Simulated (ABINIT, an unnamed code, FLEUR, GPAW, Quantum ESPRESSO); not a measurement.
# One structure in several programs: Sr₂NbN₂O₂ (I4/mmm, 7 atoms in the cell)

Self-consistent single point.

```xyz
7
Lattice="-2.0315 2.0315 6.5035 2.0315 -2.0315 6.5035 2.0315 2.0315 -6.5035" Properties=species:S:1:pos:R:3 pbc="T T T"
Sr     0.0000     0.0000     4.5743
Sr     0.0000     0.0000     8.4327
Nb     0.0000     0.0000     0.0000
N      0.0000     2.0315     0.0000
N      2.0315     0.0000     0.0000
O      0.0000     0.0000     2.1120
O      0.0000     0.0000    10.8951
```

Shared settings, as the unnamed code writes them: kpoints.mp_grid.grid = 3 3 3; scf.occupations.method = gaussian; scf.occupations.width = 0.2 eV. Potentials and cutoffs stand in the table.

```json
[
 {"code": "GPAW", "model": "PBEsol, GPAW PAW datasets PBEsol (made by gpaw-setup)", "pressure (GPa)": "–", "largest force (eV/Å)": "0.554", "cutoff": "900 eV"},
 {"code": "Quantum ESPRESSO", "model": "PBEsol, GBRV 1.5 ultrasoft (PBESOL) pseudopotentials", "pressure (GPa)": "-5.95", "largest force (eV/Å)": "0.458", "cutoff": "40 Ry"},
 {"code": "FLEUR", "model": "PBEsol, all-electron FLAPW (FLEUR), scalar-relativistic valence", "pressure (GPa)": "–", "largest force (eV/Å)": "0.493", "cutoff": "Kmax 4.6 1/bohr"},
 {"code": "unnamed code", "model": "PBEsol, PAW files made with PBE", "pressure (GPa)": "-6.14", "largest force (eV/Å)": "0.461", "cutoff": "default"},
 {"code": "ABINIT", "model": "PBEsol, norm-conserving pseudopotentials (PseudoDojo nc-sr-04 PBEsol standard)", "pressure (GPa)": "-5.96", "largest force (eV/Å)": "0.467", "cutoff": "42 Ha"}
]
```

Size of the force on each atom (eV/Å): Sizes of forces hide their directions.

```csv
code,Sr1,Sr2,Nb3,N4,N5,O6,O7
GPAW,0.066,0.066,0.000,0.000,0.000,0.554,0.554
Quantum ESPRESSO,0.073,0.073,0.000,0.000,0.000,0.458,0.458
FLEUR,0.086,0.086,0.000,0.000,0.000,0.493,0.493
unnamed code,0.075,0.075,0.000,0.000,0.000,0.461,0.461
ABINIT,0.084,0.084,0.000,0.000,0.000,0.467,0.467
```

A dash marks a value that a program does not give, or that is left out as unsure.

On the unnamed code's run: spin polarisation is off; with an odd number of electrons in the cell that forces a metal, and a magnetic state may lie lower.

The spread over the programs that give each value: pressure within 0.19 GPa; largest force within 0.096 eV/Å.

FLEUR treats all electrons, but the usual bases taken here (sphere radii, linearisation, local orbitals, empty states) were not tested for convergence, so the values are no reference for the others. The unnamed code's pressure is given at a fixed set of plane waves, as the other plane-wave codes print theirs; with its correction for the finite basis it is -5.90 GPa (the shift of 0.24 GPa shows how far the cutoff is from converged). The pressure of GPAW is left out: its cutoff lies under the one at which its stress was checked. In the size of the largest force, GPAW lies 0.090 eV/Å from the median of the plane-wave programs.

On the base mesh (7 7 7) the same programs gave: the unnamed code pressure -6.25 GPa; Quantum ESPRESSO pressure -6.06 GPa; ABINIT pressure -6.06 GPa. The small forces on Sr are not converged on the 3 3 3 mesh: on 7 7 7 they are 0.029 eV/Å in the unnamed code, 0.037 in ABINIT and 0.020 in GPAW.

The starting cell comes from a database of computed structures (which also holds hypothetical and non-ambient phases and stackings), without a prior relaxation at this level.

Left out of this page: CP2K (on another mesh); Elk (not drawn, or without a comparable value).

Keys are those of the unnamed code.
